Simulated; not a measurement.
The reference is CdGeAs$_{2}$ in the chalcopyrite structure (space group I-42d, No. 122; a = 5.9420 Å, c = 11.3119 Å). Axes: x, y, z lie along a, b, c of the conventional cell.

Structures relaxed with PBEsol (plane waves to 420 eV, PAW, no spin-orbit coupling).

Base:

Simulated powder pattern, Cu Kα1, λ = 1.54056 Å (kinematic, ideal powder, no thermal factors, no anomalous dispersion; the 8 strongest lines at most, above 2 %, up to 2θ = 90°):

| 2θ (°) | I/Imax (%) | hkl |
|---|---|---|
| 26.40 | 100 | (112) |
| 43.02 | 25 | (220) |
| 44.18 | 48 | (204) |
| 51.18 | 30 | (312) |
| 53.21 | 14 | (116) |
| 62.47 | 7.8 | (400) |
| 70.73 | 11 | (316) |
| 79.66 | 15 | (424) |

Perturbation: uniaxial strain ε_zz = −0.75 %, all other strain components held at zero; the atoms relax in the strained cell.

Q: How do the reflections move or split?

A: 
Simulated powder pattern, Cu Kα1, λ = 1.54056 Å (kinematic, ideal powder, no thermal factors, no anomalous dispersion; the 8 strongest lines at most, above 2 %, up to 2θ = 90°):

```tsv
2θ (°)	d (Å)	I/Imax (%)	hkl
26.48	3.364	100	(112)
43.02	2.101	26	(220)
44.36	2.040	48	(204)
51.23	1.782	30	(312)
53.57	1.709	14	(116)
62.47	1.485	7.8	(400)
71.04	1.326	11	(316)
79.79	1.201	15	(424)
```

The indices refer to the base's conventional cell; one index is shown for lines that coincide.

Stability against distortions was not tested.

The program is a quantum-chemistry and plane-wave code.
